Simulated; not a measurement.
PBE against PBEsol: BaTiO3, strain tensor (xx, yy, zz, yz, xz, xy) = (−0.49, −1.67, −1.70, −1.49, −2.47, +1.41) %

Start from BaTiO3 (space group P4mm, No. 99; a = 3.985 Å, c = 4.204 Å). Axes: x, y, z lie along a, b, c of the conventional cell.

(Cell as relaxed with PBE.)

Levels (PAW, earlier PAW set): PBE (420 eV, without spin-orbit coupling); PBEsol (420 eV, scalar-relativistic without spin-orbit coupling).

Each level relaxes its own structure.

| base | PBE | PBEsol |
|---|---|---|
| volume per atom | 13.35 Å³ | 12.66 Å³ |
| lattice parameter a | 3.985 Å | 3.955 Å |
| band gap | 1.85 eV | 1.85 eV |

Modification: strain tensor (xx, yy, zz, yz, xz, xy) = (−0.49, −1.67, −1.70, −1.49, −2.47, +1.41) %, atoms relaxed at fixed cell.

```csv
quantity,PBE,PBEsol
shift of the gap caused by the change,+0.30 eV,+0.12 eV
band gap,2.15 eV,1.97 eV
"stress (xx, yy, zz, yz, xz, xy; compression positive)","(7.06, 7.80, 4.60, 2.88, 4.74, -3.12) GPa","(7.26, 8.75, 6.16, 3.66, 5.98, -3.51) GPa"
energy relative to the base (free energy F),+24 meV/atom,+29 meV/atom
```

PBE's shift of the gap caused by the change lies 0.18 eV above PBEsol's; PBE's band gap lies 0.173 eV above PBEsol's; PBE's energy relative to the base lies 4.7 meV/atom below PBEsol's. Neither level is exact; PBEsol is the comparison here, not a measurement.

Stability against distortions was not tested. The final runs are not spin-polarised.
